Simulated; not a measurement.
N interstitial started as a split pair with N in beta Si3N4

The numbers are results of PBE, PAW (plane waves to 420 eV), not measurements. Cell: 84 sites, 1×1×3; final energies on a 2×2×2 shifted mesh. Site at the start: split with N(1,3-fold). Finite-size correction: monopole term and site-potential alignment. Dielectric constants: PBE linear response of the host. Host gap at this level: 4.25 eV. A cell of this size leaves errors of a few tenths of an eV. PBE underestimates the host's gap, which shifts levels and can delocalise carriers. Spin–orbit coupling is left out. Each state is the lowest found from its start.

Formation energies E_f are given with the Fermi level at the valence-band maximum. Chemical conditions: N-rich (Δμ(N) = 0.00 eV; only phases computed here count, gases as isolated molecules at 0 K); Si-rich (Δμ(N) = -1.86 eV; only phases computed here count, gases as isolated molecules at 0 K). Reference phases: N: N2 molecule in a box.

The name describes the start; the neighbours show where the added atom ended.

| charge | moment (μB) | largest move off a lattice site (Å) | neighbours of the added atom at the end (Å) | image correction with alignment (eV) | E_f, N-rich (eV) | E_f, Si-rich (eV) |
|---|---|---|---|---|---|---|
| +1 | not spin-polarised | 0.47 | N 1.25, Si 1.78, Si 1.85, N 2.46 | 0.34 | 4.50 | 6.35 |
| 0 | 1.0 | 0.45 | N 1.32, Si 1.69, Si 1.83, N 2.41 | 0.00 | 5.02 | 6.88 |
| −1 | not spin-polarised | 0.58 | N 1.42, Si 1.63, Si 1.80, N 2.39 | 0.10 | 6.94 | 8.79 |

Not the lowest form: the same atoms on another site or from another start ended lower, by 0.63 eV at charge −1. The levels below are those of this configuration alone.

Transition levels above the valence-band maximum: ε(+1/0) = 0.53 eV; ε(0/−1) = 1.91 eV.

Flagged in the runs: a doubtful potential alignment, a host whose relaxation on this sampling wasn't shown to rest.
